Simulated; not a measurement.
Cells marked so need not be the phases stable at ambient conditions, and some may be hypothetical.

By PBEsol, each system below comes out a metal.

G/A = (e²/h) × open channels of both spins per area, as a mean over 0.1 eV about the Fermi level, without spin-orbit coupling, for the cells as given.

A. Fe (Im-3m, bcc (W type), 1 atom a cell, 11.7 Å³ an atom, -15 GPa at this level), current normal to (111), imposed ferromagnetic order
B. MgB$_{2}$ (P6/mmm, 3 atoms a cell, 9.5 Å³ an atom), current normal to (110)
C. Co (Fm-3m, fcc (Cu type), not sure to be the ambient phase, 1 atom a cell, 10.8 Å³ an atom, -9 GPa at this level), current normal to (001), imposed ferromagnetic order

### Question
Rank these by ballistic conductance per area (highest first), as PBEsol gives it.

### Answer
C (1.7 × 10¹⁵ S/m²), A (1.3 × 10¹⁵ S/m²), B (0.86 × 10¹⁵ S/m²)
